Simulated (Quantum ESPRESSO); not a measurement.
Quantum ESPRESSO run on Mg16Al12Sn (I-43m, 29 atoms in the cell): self-consistent single point

Computed with LDA (PZ), GBRV 1.5 ultrasoft (LDA) pseudopotentials (plane waves; Quantum ESPRESSO).

This input was run:

```fortran
&control
 calculation = 'scf'
 prefix = 'pwscf'
 outdir = './tmp/'
 pseudo_dir = './'
 tprnfor = .true.
 tstress = .true.
/
&system
 ibrav = 3
 A = 10.6444620000
 nat = 29
 ntyp = 3
 ecutwfc = 40
 ecutrho = 200
 occupations = 'smearing'
 smearing = 'fd'
 degauss = 0.0036749
/
&electrons
 conv_thr = 1.0d-10
/
ATOMIC_SPECIES
Mg    24.3050  mg_lda_v1.4.uspp.F.UPF
Al    26.9815  al_lda_v1.uspp.F.UPF
Sn   118.7100  sn_lda_v1.4.uspp.F.UPF
ATOMIC_POSITIONS crystal
Mg   -0.2850600000    0.6000600000   -0.6000600000
Mg    0.0000000000    0.3999400000    0.3150000000
Mg    0.2850600000    0.3150000000   -0.3150000000
Mg    0.0000000000    0.6850000000   -0.3999400000
Mg   -0.3150000000    0.3150000000    0.2850600000
Mg    0.3150000000    0.3999400000    0.0000000000
Mg   -0.6000600000    0.6000600000   -0.2850600000
Mg   -0.3999400000    0.6850000000    0.0000000000
Mg    0.6000600000    0.0000000000    0.3150000000
Mg   -0.3150000000    0.7149400000   -0.3150000000
Mg    0.3150000000    0.0000000000    0.6000600000
Mg    0.3999400000    0.2850600000    0.3999400000
Mg    0.3459400000    0.0000000000    0.0000000000
Mg    0.0000000000    0.0000000000    0.3459400000
Mg   -0.3459400000    0.3459400000   -0.3459400000
Mg    0.0000000000    0.6540600000    0.0000000000
Al    0.1835400000    0.6292500000   -0.6292500000
Al    0.0000000000    0.3707500000   -0.1872100000
Al   -0.1835400000    0.8127900000   -0.8127900000
Al    0.0000000000    0.1872100000    0.6292500000
Al   -0.8127900000    0.8127900000   -0.1835400000
Al   -0.1872100000    0.3707500000    0.0000000000
Al   -0.6292500000    0.6292500000    0.1835400000
Al    0.6292500000    0.1872100000    0.0000000000
Al    0.6292500000    0.0000000000    0.8127900000
Al    0.1872100000    0.1835400000    0.1872100000
Al    0.8127900000    0.0000000000    0.6292500000
Al   -0.6292500000    0.8164600000   -0.6292500000
Sn    0.0000000000    0.0000000000    0.0000000000
K_POINTS automatic
3 3 3  0 0 0
```

Output, abridged:

```
     G-vector sticks info
     --------------------
     sticks:   dense  smooth     PW     G-vecs:    dense   smooth      PW
     Sum        4549    3649    981               193941   139121   19477

     bravais-lattice index     =            3
     lattice parameter (alat)  =      20.1151  a.u.
     unit-cell volume          =    4069.4691 (a.u.)^3
     number of atoms/cell      =           29
     number of atomic types    =            3
     number of electrons       =       210.00
     number of Kohn-Sham states=          126
     kinetic-energy cutoff     =      40.0000  Ry
     charge density cutoff     =     200.0000  Ry
     scf convergence threshold =      1.0E-10
     mixing beta               =       0.7000
     number of iterations used =            8  plain     mixing
     Exchange-correlation=  SLA  PZ   NOGX NOGC
                           (   1   1   0   0   0   0   0)

     crystal axes: (cart. coord. in units of alat)
               a(1) = (   0.500000   0.500000   0.500000 )
               a(2) = (  -0.500000   0.500000   0.500000 )
               a(3) = (  -0.500000  -0.500000   0.500000 )

     reciprocal axes: (cart. coord. in units 2 pi/alat)
               b(1) = (  1.000000  0.000000  1.000000 )
               b(2) = ( -1.000000  1.000000  0.000000 )
               b(3) = (  0.000000 -1.000000  1.000000 )

     ./mg_lda_v1.4.uspp.F.UPF
     Pseudo is Ultrasoft, Zval = 10.0
     Using radial grid of  821 points,  7 beta functions with:
     Q(r) pseudized with  8 coefficients,  rinner =    1.200   1.200   1.200
                                                       1.200   1.200

     ./al_lda_v1.uspp.F.UPF
     Pseudo is Ultrasoft + core correction, Zval =  3.0
     Using radial grid of  893 points,  3 beta functions with:
     Q(r) pseudized with  8 coefficients,  rinner =    0.900   0.900   0.900
                                                       0.900   0.900

   [... lines left out ...]
         5        Mg     tau(   5) = (  -0.4575300  -0.1425300   0.1425300  )
         6        Mg     tau(   6) = (  -0.0424700   0.3574700   0.3574700  )
   [... 18 lines left out ...]
        25        Al     tau(  25) = (  -0.0917700  -0.0917700   0.7210200  )
        26        Al     tau(  26) = (  -0.0917700   0.0917700   0.2789800  )
        27        Al     tau(  27) = (   0.0917700   0.0917700   0.7210200  )
        28        Al     tau(  28) = (  -0.4082300   0.4082300  -0.2210200  )
        29        Sn     tau(  29) = (   0.0000000   0.0000000   0.0000000  )

     number of k points=     4  Fermi-Dirac smearing, width (Ry)=  0.0037
                       cart. coord. in units 2pi/alat
        k(    1) = (   0.0000000   0.0000000   0.0000000), wk =   0.0740741
        k(    2) = (   0.0000000  -0.3333333   0.3333333), wk =   0.8888889
        k(    3) = (  -0.3333333   0.6666667  -0.3333333), wk =   0.5925926
        k(    4) = (   0.0000000   0.0000000   0.6666667), wk =   0.4444444

     Dense  grid:   193941 G-vectors     FFT dimensions: (  80,  80,  80)

     Smooth grid:   139121 G-vectors     FFT dimensions: (  72,  72,  72)

     Initial potential from superposition of free atoms

     starting charge     204.1704, renormalised to     210.0000
     Self-consistent Calculation

     iteration #  1     ecut=    40.00 Ry     beta= 0.70
     Davidson diagonalization with overlap
     ethr =  1.00E-02,  avg # of iterations =  6.2

     total energy              =   -2237.24246814 Ry
     estimated scf accuracy    <       5.10691473 Ry

     iteration #  2     ecut=    40.00 Ry     beta= 0.70
     Davidson diagonalization with overlap
     ethr =  2.43E-03,  avg # of iterations =  5.0

     total energy              =   -2236.62112223 Ry
     estimated scf accuracy    <      14.75989358 Ry

     iteration #  3     ecut=    40.00 Ry     beta= 0.70
     Davidson diagonalization with overlap
     ethr =  2.43E-03,  avg # of iterations =  3.8

     total energy              =   -2239.33280694 Ry
     estimated scf accuracy    <       1.51215904 Ry

   [... 7 blocks of this kind left out ...]

     iteration # 11     ecut=    40.00 Ry     beta= 0.70
     Davidson diagonalization with overlap
     ethr =  4.77E-12,  avg # of iterations =  4.0

     total energy              =   -2239.61237229 Ry
     estimated scf accuracy    <          1.1E-09 Ry

     iteration # 12     ecut=    40.00 Ry     beta= 0.70
     Davidson diagonalization with overlap
     ethr =  5.12E-13,  avg # of iterations =  2.8
     End of self-consistent calculation

          k = 0.0000 0.0000 0.0000 ( 17357 PWs)   bands (ev):

   -69.4003 -69.4003 -69.4003 -69.4003 -69.1826 -69.1815 -69.1815 -69.1815
   -69.1811 -69.1811 -69.1805 -69.1805 -69.1805 -69.1804 -69.1804 -69.1804
   -36.8381 -36.8381 -36.8381 -36.8381 -36.8311 -36.8311 -36.8310 -36.8310
   -36.8310 -36.8310 -36.8310 -36.8310 -36.6286 -36.6286 -36.6249 -36.6249
   -36.6249 -36.6226 -36.6226 -36.6226 -36.6215 -36.6215 -36.6210 -36.6188
   -36.6188 -36.6188 -36.6187 -36.6187 -36.6187 -36.6167 -36.6167 -36.6151
   -36.6151 -36.6151 -36.6138 -36.6138 -36.6138 -36.6122 -36.6102 -36.6102
   -36.6102 -36.6100 -36.6083 -36.6083 -36.6083 -36.6071 -36.6071 -36.6071
   -15.4256 -15.4256 -15.4256 -15.4192 -15.4192  -3.3052  -1.1083  -1.0380
    -1.0380  -1.0380   0.0966   0.0966   0.4020   0.4020   0.4020   0.6938
     0.6938   0.6938   2.5715   2.5740   2.5740   2.5740   2.7868   2.7868
     4.0157   4.3270   4.3270   4.3270   4.9533   4.9533   4.9533   4.9629
     4.9629   4.9629   5.2773   5.2773   5.2773   5.2900   5.2900   5.2900
     5.2905   5.2905   5.5509   5.8887   5.8887   6.4540   6.4540   6.4540
     7.4488   7.4488   7.7137   7.7137   7.7137   7.7595   7.7595   7.7595
     8.3728   8.3728   8.3728   8.5333   9.6286   9.6749

          k = 0.0000-0.3333 0.3333 ( 17396 PWs)   bands (ev):

   -69.4003 -69.4003 -69.4003 -69.4003 -69.1824 -69.1819 -69.1815 -69.1815
   -69.1810 -69.1809 -69.1806 -69.1805 -69.1805 -69.1804 -69.1804 -69.1804
   -36.8381 -36.8381 -36.8381 -36.8381 -36.8310 -36.8310 -36.8310 -36.8310
   -36.8310 -36.8310 -36.8310 -36.8310 -36.6305 -36.6291 -36.6260 -36.6252
   -36.6237 -36.6224 -36.6219 -36.6216 -36.6213 -36.6212 -36.6209 -36.6202
   -36.6188 -36.6187 -36.6184 -36.6181 -36.6173 -36.6162 -36.6161 -36.6155
   -36.6155 -36.6154 -36.6137 -36.6132 -36.6125 -36.6119 -36.6106 -36.6103
   -36.6100 -36.6095 -36.6095 -36.6085 -36.6084 -36.6081 -36.6074 -36.6074
   -15.4256 -15.4256 -15.4256 -15.4192 -15.4192  -3.1993  -1.7224  -1.2145
    -1.1102  -0.6954  -0.0706  -0.0512   0.2838   0.7040   0.7851   1.0132
   [... lines left out ...]
     the Fermi energy is     6.2549 ev
!    total energy              =   -2239.61237229 Ry
   [... lines left out ...]

     convergence has been achieved in  12 iterations

     Forces acting on atoms (cartesian axes, Ry/au):

     atom    1 type  1   force =     0.00015122    0.00058128    0.00015122
     atom    2 type  1   force =    -0.00015122   -0.00058128    0.00015122
     atom    3 type  1   force =    -0.00015122    0.00058128   -0.00015122
     atom    4 type  1   force =     0.00015122   -0.00058128   -0.00015122
     atom    5 type  1   force =    -0.00058128    0.00015122   -0.00015122
     atom    6 type  1   force =     0.00058128    0.00015122    0.00015122
   [... 18 lines left out ...]
     atom   25 type  2   force =     0.00004164    0.00004164    0.00026385
     atom   26 type  2   force =     0.00004164   -0.00004164   -0.00026385
     atom   27 type  2   force =    -0.00004164   -0.00004164    0.00026385
     atom   28 type  2   force =    -0.00004164    0.00004164   -0.00026385
     atom   29 type  3   force =     0.00000000    0.00000000    0.00000000

     Total force =     0.005166     Total SCF correction =     0.000021

          total   stress  (Ry/bohr**3)                   (kbar)     P=      -37.06
  -0.00025195   0.00000000  -0.00000000          -37.06        0.00       -0.00
   0.00000000  -0.00025195   0.00000000            0.00      -37.06        0.00
  -0.00000000   0.00000000  -0.00025195           -0.00        0.00      -37.06

   JOB DONE.
```

The run converged in 12 iterations.

The starting cell comes from a database of computed structures (which also holds hypothetical and non-ambient phases and stackings), without a prior relaxation at this level. Its lattice was rescaled by a random factor within 2.5 % of one. With a pressure of about -4 GPa the cell is away from its equilibrium volume at this level.

Cost on one core of a shared machine: roughly 6 min.
